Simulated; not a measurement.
Effect of Sb → H on Sb

Start from Sb in the A7 type structure (space group R-3m, No. 166; a = 4.269 Å, c = 10.717 Å (hexagonal axes)).

Perturbation: H takes the place of Sb on all its sites, then cell and atoms are relaxed.

The values are results of DFT with PBEsol-D3(BJ), PAW potentials and a 420 eV plane-wave cutoff, scalar-relativistic without spin-orbit coupling, earlier PAW set, not measurements. Settings: 19×19×19 k-points, 0.05 eV Fermi–Dirac smearing, for the changed cell.

The volume per atom shrinks by 24.29 Å³ to 3.90 Å³ and the density decreases by 6.74 g/cm³ to 0.43 g/cm³. The lattice parameter a shrinks by 225.3 pm (426.9 pm → 201.6 pm) and the c/a ratio grows by 0.790, from 2.511 to 3.301. The space group remains R-3m (No. 166) and the shortest interatomic distance falls by 174.7 pm (291.1 pm → 116.4 pm). The band gap is still zero.

Final structure:

```yaml
crystal:
  lattice:
    - [1.00776, 0.58183, 2.21768]
    - [-1.00776, 0.58183, 2.21768]
    - [0.00000, -1.16366, 2.21768]
  atoms:
    - { symbol: H, position: [0.16632, 0.16632, 0.16632] }
    - { symbol: H, position: [0.83368, 0.83368, 0.83368] }
```

With Sb present, leaving out spin-orbit coupling can change the band edges. No phonon test of stability was made. As relaxed here, H is a hypothetical non-molecular phase, in which each atom has three equally near neighbours, and isn't in the database extracts checked. Real hydrogen at ambient pressure consists of H₂ molecules and is an insulator when solid, so the volume, density and zero gap above don't describe it. H changed shape or symmetry markedly on relaxing and may have left the parent's structure type.
